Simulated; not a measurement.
A run: W2C with a change (uniaxial strain ε_zz = +0.23 %); r2SCAN+rVV10 (PAW, no spin-orbit coupling).

Input:

Input:
```yaml
crystal:
  lattice:
    - [3.0415233904, 0, 0]
    - [-1.5207616952, 2.6340365223, 0]
    - [0, 0, 4.6579473614]
  atoms:
    - { symbol: C, position: [0, 0, 0] }
    - { symbol: W, position: [0.3333333333, 0.6666666667, 0.2545191738] }
    - { symbol: W, position: [0.6666666667, 0.3333333333, 0.7454808262] }
basis: { ecutwfc: 500, ecutrho_ratio: 4, xc_grid: 4, fft_grid_basis: typed }
kpoints: { mp_grid: { grid: [18, 18, 10] } }
hamiltonian:
  xc: r2scan
  dispersion: rvv10
  pseudopotentials: { kind: paw }
scf: { occupations: { method: fermi_dirac, width: 0.05 }, convergence: { dr2_threshold: 0.0000000003 } }
relax: { f_tol: 0.005, max_steps: 50 }
output: { forces: true, stress: true }
checkpoint: { write: state.ck, write_every: 1000 }
```

Output (explanatory and most iteration lines left out):

```
Relaxation: its limit of steps is 50 (relax.max_steps)
Pseudopotential: C, paw, valence charge 4
Pseudopotential: W, paw, valence charge 14
Crystal: 3 atoms, lattice volume = 37.317 Å³
Basis set: ecut = 500 eV, 953 PW (Γ), exchange–correlation on 96×96×144 points (64 copies of the dense FFT grid, shifted against one another)
Bands: 20, of which v1, the nominal top of the filled ones, is band 16 counted from 1 (15 counted from 0)
Symmetry: 12 space group operations
Space group: P-3m1 (ITA 164), of the structure as read, at distance tolerance 3.3e-5 Å
k-points: 330 of 3240
Functional: x = r2scan, c = r2scan + rvv10(b = 11.95, C = 0.0093); τ floored in thin density (d = 2e-4 eV/Å³)
SCF iter   1: F=—  HF=-21040.338768 eV  |F-HF|=—  |Δ(HF+E_count)|=         —  Δρ=1.01e-2  dr2=2.56e-2  dr2_τ=2.30e-1  ethr=1.77e-3  ⟨swp⟩=6.0  Hψ=32086  notcnv=0
SCF iter   2: F=—  HF=-21040.396666 eV  |F-HF|=—  |Δ(HF+E_count)|=   5.79e-2  Δρ=4.89e-3  dr2=3.37e-3  dr2_τ=6.98e-4  ethr=7.99e-5  ⟨swp⟩=2.0  Hψ=13199  notcnv=0  defer=1
SCF 1 converged in 9 iterations: F = -21040.399738 eV  dr2 = 1.27e-10
relax step   1: F+E_penalty+E_count = -21040.39973832 eV  Δ(F+E_penalty+E_count) = +0.000e0 eV  max|allowed force component| = 4.234e-3 eV/Å  Δτ_max = 0.0000 Å  (9 SCF iters, accepted)
Crystal: 3 atoms, lattice volume = 37.317 Å³
SCF iter   1: F=—  HF=-21040.399738 eV  |F-HF|=—  |Δ(HF+E_count)|=         —  Δρ=6.42e-7  dr2=1.27e-10  dr2_τ=3.95e-12  ethr=1.00e-12  ⟨swp⟩=1.8  Hψ=37375  notcnv=0  defer=1
SCF iter   2: F=-21040.399738 eV  HF=-21040.399738 eV  |F-HF|=2.18e-11  |Δ(HF+E_count)|=  4.00e-11  Δρ=3.53e-7  dr2=3.62e-11  dr2_τ=7.21e-12  ethr=1.00e-12  ⟨swp⟩=4.4  Hψ=20813  notcnv=0
SCF 2 converged in 2 iterations: F = -21040.399738 eV  dr2 = 3.62e-11
SCF converged after 2 iterations
Free energy (F): -21040.399738 eV
Internal energy: -21040.388309 eV  (E = F + TS)
E sigma→0 (E₀):  -21040.394024 eV
Entropy (-TS):   -0.011429 eV (-3.810 meV/atom)
Fermi energy:    21.849175 eV
--- Forces (eV/Å), atoms counted from 1 ---
  atom   1  C      0.00000000    -0.00000000     0.00000000
  atom   2  W     -0.00000000     0.00000000    -0.00422169
  atom   3  W     -0.00000000    -0.00000000     0.00422169
--- Stress (GPa, compression-positive) ---
       -0.632128      -0.000000       0.000000
        0.000000      -0.632128      -0.000000
        0.000000      -0.000000      -1.306906
  P = ⅓ Tr σ = -0.8571 GPa (-8.571 kbar)
--- Relaxed structure (1 steps of the walk, 1 accepted, 0 SCFs on fresh bases) ---
  atoms:
    - { symbol: C, position: [0.0, 0.0, 0.0] }
    - { symbol: W, position: [0.3333333333333333, 0.6666666666666666, 0.2545191738] }
    - { symbol: W, position: [0.6666666666666666, 0.3333333333333333, 0.7454808262] }
```

Without a gap, meshes like the base's 18×18×10 leave anisotropic stresses uncertain by several tenths of a GPa, and small strain energies with them. Whether these cells are dynamically stable was not tested. All final runs are without spin polarisation. The cell was made from W2C (space group P-3m1, No. 164) by this change: uniaxial strain ε_zz = +0.23 %.
